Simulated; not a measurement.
## Several settings converged on the (100) slab of ZrB2 (cut from a parent of space group no. 191; 9 atoms in the cell)

```yaml
crystal:
  lattice:
    - [3.18585, 0.00000, 0.00000]
    - [0.00000, 3.54765, 0.00000]
    - [0.00000, 0.00000, 21.35739]
  atoms:
    - { symbol: Zr, position: [0.25000, 0.00000, 0.37082] }
    - { symbol: B, position: [0.75000, 0.50000, 0.32776] }
    - { symbol: B, position: [0.75000, 0.50000, 0.41388] }
    - { symbol: Zr, position: [0.75000, 0.00000, 0.50000] }
    - { symbol: B, position: [0.25000, 0.50000, 0.45694] }
    - { symbol: B, position: [0.25000, 0.50000, 0.54306] }
    - { symbol: Zr, position: [0.25000, 0.00000, 0.62918] }
    - { symbol: B, position: [0.75000, 0.50000, 0.58613] }
    - { symbol: B, position: [0.75000, 0.50000, 0.67224] }
```

Base method: PBE (plane waves, PAW).

Base settings: basis.ecutwfc = 30.9 Ry; kpoints.mp_grid.grid = 9 9 1; hamiltonian.xc = pbe; hamiltonian.pseudopotentials = {kind: paw} (the program's default PAW files); scf.occupations.method = fermi_dirac; scf.occupations.width = 0.0073 Ry.

The count of work is k-points × plane waves × bands × iterations; it is no time. Core times come from one kind of shared machine, to one figure; runs under 30 s give none.

**The plane-wave cutoff**

The mesh stays at the base's, so the ladder's end is converged at best in this setting alone.

Only quantities that move along the ladder and can be compared are tabulated.

| basis.ecutwfc | free energy less the last step's (meV/atom) | largest difference of a force vector from the last step's (eV/Å) | count of work / last |
|---|---|---|---|
| 15.4 Ry | 568.60 | 0.249 | 0.13 |
| 18.4 Ry | 159.11 | 0.069 | 0.16 |
| 21.7 Ry | 42.26 | 0.012 | 0.21 |
| 26.1 Ry | 8.98 | 0.010 | 0.27 |
| 30.9 Ry | 1.22 | 0.002 | 0.35 |
| 37.1 Ry | 0.17 | 0.000 | 0.47 |
| 46.3 Ry | 0.09 | 0.000 | 0.65 |
| 61.7 Ry | 0.00 | 0.000 | 1.0 |

Coarsest basis.ecutwfc that holds the free energy within 0.5 meV/atom of the last step, with all finer ones: 37.1 Ry; the step before is off by 1.2 meV/atom.

Coarsest basis.ecutwfc that holds the forces within 0.02 eV/Å of the last step, with all finer ones: 21.7 Ry, at 0.21 of the last step's count of work; the step before is off by 0.069 eV/Å.

**The depth of the relaxed slab**

On a (100) slab of ZrB2 (cut from a parent of space group no. 191; 3 atoms in the cell), and deeper slabs.

In this ladder: relax = atoms; relax.f_tol = 0.02 eV/Å.

Surface energy = (E_slab − N e_bulk)/2A, with e_bulk from the bulk crystal on its finest mesh (560 k-points); errors per atom of slab and bulk, whose meshes differ, grow with N.

The mesh stays at the base's, so the ladder's end is converged at best in this setting alone.

Only quantities that move along the ladder and can be compared are tabulated.

| atoms | surface energy (J/m²) | relaxation steps | core time / last (rough) |
|---|---|---|---|
| 3 | 3.933 | 5 | – |
| 6 | 4.082 | 5 | 0.2 |
| 12 | 4.045 | 5 | 0.8 |
| 15 | 4.031 | 5 | 1 |

Smallest size that holds the surface energy within 0.02 J/m²: not settled: the last two steps still differ by 0.014 J/m², over half the tolerance, so the ladder does not show it.

On the base run: the starting cell has typed, rounded lattice constants, without a prior relaxation at this level. The slab is cut from that crystal, and its faces are unrelaxed. Its lattice was rescaled by up to half a per cent. Spin polarisation is off, though cut faces can carry moments; the slab shows no gap. In the base run, forces exceed 1 eV/Å.

Keys are those of the program.
